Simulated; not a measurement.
Start of a relaxation of Rh-slab on cBN(111), H below, bare-slab (a run towards one local minimum of the spacing) (facing Rh atop B, held by symmetry; layers strained to one cell):

```
CELL_PARAMETERS angstrom
      2.54673     0.00000     0.00000
     -1.27336     2.20553     0.00000
      0.00000     0.00000    32.59300
ATOMIC_POSITIONS crystal
  N  0.33333 0.66667 0.30835
  B  0.66667 0.33333 0.32459
  N  0.66667 0.33333 0.37276
  B  0.00000 0.00000 0.38901
  N  0.00000 0.00000 0.43718
  B  0.33333 0.66667 0.45342
  H  0.33333 0.66667 0.27613
  Rh 0.33333 0.66667 0.52246
  Rh 0.00000 0.00000 0.58959
  Rh 0.66667 0.33333 0.65673
  Rh 0.33333 0.66667 0.72386
```

Computed with PBE+D3(BJ) (plane waves to 420 eV, PAW). Spin–orbit coupling is left out. Its k-point mesh 18×18×1, Fermi–Dirac width 0.05 eV. A dipole correction is on.

Held fixed: the whole cell; x and y of atoms 10, 11 are held; free forces relaxed under 0.012 eV/Å.

### Question
What does it relax into, and how much energy is released?

### Answer
The energy falls by 0.149 eV, and the end has space group P3m1, which the start had and the run cannot lower; the largest move of an atom within the cell is 0.127 Å (Rh8).

```
CELL_PARAMETERS angstrom
      2.54673     0.00000     0.00000
     -1.27336     2.20553     0.00000
      0.00000     0.00000    32.59300
ATOMIC_POSITIONS crystal
  N  0.33333 0.66667 0.30924
  B  0.66667 0.33333 0.32531
  N  0.66667 0.33333 0.37216
  B  0.00000 0.00000 0.38921
  N  0.00000 0.00000 0.43614
  B  0.33333 0.66667 0.45290
  H  0.33333 0.66667 0.27737
  Rh 0.33333 0.66667 0.51856
  Rh 0.00000 0.00000 0.58869
  Rh 0.66667 0.33333 0.65789
  Rh 0.33333 0.66667 0.72661
```
